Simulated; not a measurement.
Input and output of a self-consistent single point for MoS2 (P1, 6 atoms in the cell) (unnamed code).

Level of theory: LDA (PW92), PAW files made with PBE (plane waves; the unnamed code).

```
CELL_PARAMETERS angstrom
      3.18543     0.00000     0.00000
     -1.59272     2.75866     0.00000
      0.00000     0.00000    13.17839
ATOMIC_POSITIONS crystal
  Mo 0.00326 0.00244 0.25072
  Mo 0.00293 0.99844 0.74778
  S  0.32478 0.66588 0.36722
  S  0.66227 0.34144 0.63465
  S  0.66420 0.32552 0.86650
  S  0.34257 0.66629 0.13313
```

Reference input (self-consistent single point, DFT, PBEsol, plane waves, PAW files made with PBE): kpoints.mp_grid.grid = 6 6 2; hamiltonian.xc = pbesol; hamiltonian.pseudopotentials = {kind: paw} (the program's default PAW files); scf.occupations.method = fixed. This run's input differs from it in these lines:

Unnamed-code input:
```diff
@@ -16,3 +16,3 @@
 hamiltonian:
-  xc: pbesol
+  xc: lda
   pseudopotentials: { paw: { folder: ./paw }, kind: paw }
```

Log, with long lists cut:

```
SCF iter   1: F=—  HF=-13171.317175 eV  |F-HF|=—  |Δ(HF+E_count)|=         —  Δρ=5.91e-2  dr2=5.08e0  ethr=3.10e-3  ⟨swp⟩=5.5  Hψ=5747  notcnv=0  defer=118
all-band conjugate gradients solve this SCF's bands
preconditioner: auto → Resta (q_TF=auto, 2.387 Å⁻¹)
SCF iter   2: F=—  HF=-13170.031850 eV  |F-HF|=—  |Δ(HF+E_count)|=    1.29e0  Δρ=2.50e-2  dr2=1.76e0  ethr=3.10e-3  ⟨swp⟩=3.1  Hψ=2759  notcnv=0  defer=119
   [... lines left out ...]
SCF iter   8: F=—  HF=-13169.613528 eV  |F-HF|=—  |Δ(HF+E_count)|=   4.02e-5  Δρ=1.45e-4  dr2=3.53e-5  ethr=7.23e-7  ⟨swp⟩=2.0  Hψ=1669  notcnv=0  defer=139
SCF iter   9: F=—  HF=-13169.613526 eV  |F-HF|=—  |Δ(HF+E_count)|=   2.18e-6  Δρ=3.46e-5  dr2=2.05e-6  ethr=6.79e-8  ⟨swp⟩=2.7  Hψ=2340  notcnv=0  defer=83
SCF iter  10: F=—  HF=-13169.613526 eV  |F-HF|=—  |Δ(HF+E_count)|=   3.46e-7  Δρ=1.30e-5  dr2=3.76e-7  ethr=3.95e-9  ⟨swp⟩=2.0  Hψ=1754  notcnv=0  defer=83
SCF iter  11: F=-13169.613526 eV  HF=-13169.613526 eV  |F-HF|=2.25e-8  |Δ(HF+E_count)|=   4.15e-9  Δρ=3.98e-6  dr2=3.91e-8  ethr=1.92e-10  ⟨swp⟩=14.0  Hψ=7318  notcnv=0
SCF 1 converged in 11 iterations: F = -13169.613526 eV  dr2 = 3.91e-8
Free energy (F): -13169.613526 eV
Internal energy: -13169.613526 eV  (E = F + TS)
E sigma→0 (E₀):  -13169.613526 eV
Fermi energy:    9.359254 eV
--- Forces (eV/Å), atoms counted from 1 ---
  atom   1  Mo    -0.09712771    -0.15529219    -0.22543587
  atom   2  Mo    -0.48698399     0.13383945     1.15691156
  atom   3  S      0.30321629     0.08204478    -0.03445682
  atom   4  S      0.40294546    -0.27640596    -0.74548570
  atom   5  S      0.08416317     0.14260609    -0.41149512
  atom   6  S     -0.20621317     0.07320776     0.26001274
--- Stress (GPa, compression-positive) ---
       -5.454474       0.205458       0.436281
        0.205458      -5.108980       0.894340
        0.436281       0.894340      -1.261946
  P = ⅓ Tr σ = -3.9418 GPa (-39.418 kbar)
  The stress holds the Pulay correction. Without it, at fixed plane waves, as pw.x and ABINIT print it: P = -3.9756 GPa
```

The run converged in 11 iterations. Against the reference run the pressure goes from -1.42 to -3.94 GPa, the largest force goes from 1.286 to 1.262 eV/Å and the gap on the mesh goes from 0.946 to 0.929 eV.

The starting cell comes from a database of computed structures (which also holds hypothetical and non-ambient phases and stackings), without a prior relaxation at this level. Its layers are stacked with Mo above Mo, unlike natural 2H-MoS2, where Mo lies above S. Its atoms were displaced at random from the sites of space group no. 194, which both stackings share. With a pressure of about -4 GPa the cell is away from its equilibrium volume at this level. Forces in this geometry exceed 1 eV/Å. The unnamed code's pressure includes its estimate of the finite-basis (Pulay) stress.
